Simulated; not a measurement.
## L1₂ (Cu3Au-type) YPd3

Calculation: PBE (PAW).

Numerical settings: plane-wave cutoff 500 eV, scalar-relativistic PAW data made under PBE.

Cell (relaxed at this level):

```cif
data_Pd3Y
_chemical_formula_sum 'Y1 Pd3'
_space_group_name_H-M_alt 'P 1'
_space_group_IT_number 1
_cell_length_a 4.12781
_cell_length_b 4.12781
_cell_length_c 4.12781
_cell_angle_alpha 90.000
_cell_angle_beta 90.000
_cell_angle_gamma 90.000
loop_
_space_group_symop_operation_xyz
  'x, y, z'
loop_
_atom_site_label
_atom_site_type_symbol
_atom_site_fract_x
_atom_site_fract_y
_atom_site_fract_z
_atom_site_occupancy
Y1 Y 0.00000 0.00000 0.00000 1
Pd1 Pd 0.50000 0.50000 0.00000 1
Pd2 Pd 0.00000 0.50000 0.50000 1
Pd3 Pd 0.50000 0.00000 0.50000 1
```

For L1₂ (Cu3Au-type) YPd3, the volume per atom comes out as 17.58 Å³/atom and the lattice parameter a comes out as 4.128 Å.

Static lattice: no zero-point or thermal effects.

Cost on a shared machine: very roughly 60 core-seconds.
